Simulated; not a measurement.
## What isotropic strain +1.49 % does to SnTe

The reference is SnTe in the rock salt structure (space group Fm-3m, No. 225; a = 6.371 Å).

Modification: every lattice vector is stretched by 1.49 %, atoms relaxed at fixed cell.

All numbers come from plane-wave PAW DFT at the r2SCAN level (unnamed code 500 eV), no spin-orbit coupling, earlier PAW set. Settings: 13×13×13 k-points, 0.05 eV Fermi–Dirac smearing.

The space group stays Fm-3m (No. 225) and the energy increases by 8.4 meV/atom. The pressure goes from zero to -1.77 GPa and the band gap grows by 0.13 eV (0.13 eV → 0.26 eV). The gap character stays direct at L and the mean gap deformation potential ΔEg/Δln V is +2.9 eV. The electron mass goes from 0.065 mₑ along k, 0.14 mₑ across (at L) to 0.11 mₑ along k, 0.13 mₑ across (at L) and the hole mass amounts to 0.12 mₑ along k, 0.030 mₑ across (at L). The valley order (the lowest conduction-band minima on the path, energy above the VBM, named in the base's zone) becomes L along ⟨111⟩ 0.26 eV; a point along ⟨110⟩, about 0.6 Å⁻¹ from Γ 0.72 eV; a point along ⟨100⟩, about 0.3 Å⁻¹ from Γ 1.03 eV (base: L along ⟨111⟩ 0.13 eV; a point along ⟨110⟩, about 0.6 Å⁻¹ from Γ 0.63 eV; a point along ⟨100⟩, about 0.3 Å⁻¹ from Γ 1.00 eV).

Cost of the whole job for the changed cell (relaxation, final SCF and bands): roughly 50 core-seconds.

Spin-orbit coupling, left out here, matters for the band edges: real SnTe has an inverted gap at L, which at first narrows on expansion, so the growth of the gap found here should not be carried over to the real material. Masses are band curvatures over ±0.01 Å⁻¹ around the edge. Along k means along the line from Γ to the band edge. Stability against distortions was not tested.
